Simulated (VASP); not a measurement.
## TlBr: stress against strain

TlBr (CsCl type, Pm-3m, 33.110 Å³/atom and stress up to 0.08 GPa in the relaxed cell, cube axes along x, y and z) under an equal strain ε along x and y, with z held. PBE in VASP (plane waves, PAW), 480 eV, 8×8×8 Γ-centred mesh, Gaussian smearing 0.05 eV; ions are relaxed, or left where forces stay under 0.02 eV/Å, within the symmetry of each cell. Stress is positive for a compressed cell.

Here s stands for strain and y for stress xx.

| strain (%) | stress xx (GPa) |
|---|---|
| -3.00 | ? |
| -1.50 | 0.86 |
| -1.00 | 0.59 |
| -0.50 | 0.33 |
| 0.00 | 0.08 |
| 0.50 | -0.16 |
| 1.00 | -0.38 |
| 1.50 | -0.59 |

**Question.** Using a straight line, estimate the missing y at s = -3.00 from the other rows, showing the fit.

**Answer.** Means: s 0, y 0.104. About the means, the sum of products is -3.3900 and the sum of squares of s is 7.0000; the slope is their ratio. Least squares gives y = 0.104 - 0.4843·s. Residuals (row less fit): 0.030, 0.002, -0.016, -0.024, -0.022, 0.000, 0.032; standard error 0.025 (degrees of freedom: 5). The slope gives the elastic constants C11 + C12 = 48.4 ± 1.0 GPa (± standard error of the fit, which holds the terms cut off). At the withheld row, y = 0.104 - 0.4843 × (-3.0) = 1.557 GPa. The calculation gives 1.76 GPa, 0.203 GPa above the prediction (8.6 % of the range of y in the table). The row lies outside the fitted rows, so this is an extrapolation. From the scatter of the fitted rows alone, a prediction at this place has a standard error of 0.040 GPa, so the miss is 5.1 times that.

A polynomial of degree 2 through the 12 other runs of the series gives 1.75 there, so most of the miss is curvature that the fit leaves out. The primitive cell can neither tilt nor turn polar against its symmetry, as such crystals can under strain. Spin-orbit coupling is left out, which can shift these values for the heavy elements here. Rows are the converged runs of the series near zero and its far end, less any whose ions stayed unrelaxed beside relaxed ones; series whose fitted rows scatter by over a few per cent of the range, as at a crossing or softening among them, aren't shown in this form. Most that stay on the fit to the last digits aren't either.
